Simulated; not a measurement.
Ga(As,Sb): Ga8As5Sb3

A 32-atom cell of Ga(As,Sb) started in the zinc blende structure, site fractions As 0.625, Sb 0.375, short-range order -0.24 in the first shell of the mixed sites (0 is random, a negative value favours unlike neighbours), space group C222 at the end, an ordered arrangement that its symmetry holds.

The mixing enthalpy is taken against the end members in the zinc blende type, relaxed in the same cell and mesh.

All values below come from PBE (plane waves to 420 eV, PAW). Spin–orbit coupling is left out; with elements this heavy it can move edges by tenths of an eV. Its k-point mesh 3×3×3, Fermi–Dirac width 0.01 eV.

```
Property                                                                                                Value
----------------------------------------------------------  -------------------------------------------------
volume per atom                                                                                      26.02 Å³
As–Ga bonds                                                      2.522 Å on average, from 2.506 to 2.545 (40)
Ga–Sb bonds                                                      2.645 Å on average, from 2.638 to 2.656 (24)
mixing enthalpy per site of the mixed sublattice                                                       54 meV
departure of the mean lattice parameter from Vegard's line  under 0.15 %, inside the noise of the relaxations
PBE gap over the mesh and listed points off it                                            closed or nearly so
```

```yaml
crystal:
  lattice:
    - [-5.92211, 5.93293, 5.92429]
    - [5.92211, -5.93293, 5.92429]
    - [5.92211, 5.93293, -5.92429]
  atoms:
    - { symbol: Ga, position: [0.99615, 0.24846, 0.75701] }
    - { symbol: Ga, position: [0.00385, 0.51086, 0.50231] }
    - { symbol: Ga, position: [0.01245, 0.75175, 0.25985] }
    - { symbol: Ga, position: [0.24145, 0.98914, 0.74299] }
    - { symbol: Ga, position: [0.98755, 0.99740, 0.98929] }
    - { symbol: Ga, position: [0.25810, 0.24825, 0.51071] }
    - { symbol: Ga, position: [0.24190, 0.50260, 0.24015] }
    - { symbol: Ga, position: [0.49615, 0.74846, 0.75701] }
    - { symbol: Ga, position: [0.25855, 0.75154, 0.99769] }
    - { symbol: Ga, position: [0.50385, 0.01086, 0.50231] }
    - { symbol: Ga, position: [0.51245, 0.25175, 0.25985] }
    - { symbol: Ga, position: [0.74145, 0.48914, 0.74299] }
    - { symbol: Ga, position: [0.48755, 0.49740, 0.98929] }
    - { symbol: Ga, position: [0.75810, 0.74825, 0.51071] }
    - { symbol: Ga, position: [0.74190, 0.00260, 0.24015] }
    - { symbol: Ga, position: [0.75855, 0.25154, 0.99769] }
    - { symbol: As, position: [0.24507, 0.50000, 0.99507] }
    - { symbol: As, position: [0.25000, 0.75000, 0.75000] }
    - { symbol: As, position: [0.25493, 0.00000, 0.50493] }
    - { symbol: Sb, position: [0.50000, 0.24758, 0.99758] }
    - { symbol: Sb, position: [0.25000, 0.25000, 0.25000] }
    - { symbol: As, position: [0.49944, 0.49944, 0.75000] }
    - { symbol: Sb, position: [0.50000, 0.75242, 0.50242] }
    - { symbol: As, position: [0.74507, 0.00000, 0.99507] }
    - { symbol: As, position: [0.50056, 0.00056, 0.25000] }
    - { symbol: As, position: [0.75000, 0.25000, 0.75000] }
    - { symbol: As, position: [0.75493, 0.50000, 0.50493] }
    - { symbol: Sb, position: [0.00000, 0.74758, 0.99758] }
    - { symbol: Sb, position: [0.75000, 0.75000, 0.25000] }
    - { symbol: As, position: [0.99944, 0.99944, 0.75000] }
    - { symbol: Sb, position: [0.00000, 0.25242, 0.50242] }
    - { symbol: As, position: [0.00056, 0.50056, 0.25000] }
```
